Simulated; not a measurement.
## Band edges of wurtzite GaAs (P6_3mc) under hydrostatic pressure

Cell and atoms are relaxed with PBEsol to each stress (compression positive); bands and masses by r2SCAN with spin-orbit coupling, rigid bands (plane waves, PAW).

Space group P6₃mc (No. 186); a = 3.9883 Å, b = 3.9883 Å, c = 6.5742 Å, α = 90.00°, β = 90.00°, γ = 120.00°

```
atom  site  symmetry       x       y       z
----  ----  --------  ------  ------  ------
Ga      2b       3m.  0.3333  0.6667  0.0005
As      2b       3m.  0.3333  0.6667  0.3745
```

```
stress (GPa)  ln(V/V₀) (%)  gap (eV)  mean mₑ*
------------  ------------  --------  --------
-3.60                 6.05     0.428     0.039
-2.40                 3.82     0.600     0.048
-1.20                 1.80     0.758     0.056
0                        0     0.902     0.074
1.20                 -1.68     1.028     0.138
2.40                 -3.22     1.072     0.158
4.80                 -6.04     1.152     0.167
7.20                 -8.55     1.225      0.22
```

 Masses are conductivity masses at 300 K in electron masses, harmonic means over x, y and z.

Q: Estimate the bulk modulus from the two loads next to zero.

A: B ≈ −Δp/Δln V = 2.40 GPa/3.48 % = 69 GPa (PBEsol), a mean over this interval.

Q: How fast does the gap move on either side of zero load?

A: Under tension, (0.758 − 0.902) eV over -1.20 GPa = 120 meV/GPa, or about -8.0 eV per unit ln V; under compression, (1.028 − 0.902) eV over 1.20 GPa = 105 meV/GPa, or about -7.5 eV per unit ln V. The two slopes part by 15 meV/GPa; gaps are resolved to about 0.01 eV, which allows 17 meV/GPa, so these rows don't tell them apart. Between 0.00 and 1.20 GPa the mean electron mass goes from 0.074 to 0.138, the mark of other valleys taking the electrons.

Masses are those of dilute carriers in rigid bands with one relaxation time, without polarons. Third decimals of gaps are kept for the arithmetic. Every relaxation keeps the wurtzite phase (space group P6_3mc under this load), so a transition, a distortion that breaks the symmetry or fracture can't show. The smearing differs between some rows.

GaAs (P6_3mc) is not the form stable at room temperature and pressure; it is a metastable, high-pressure, high- or low-temperature or hypothetical form.
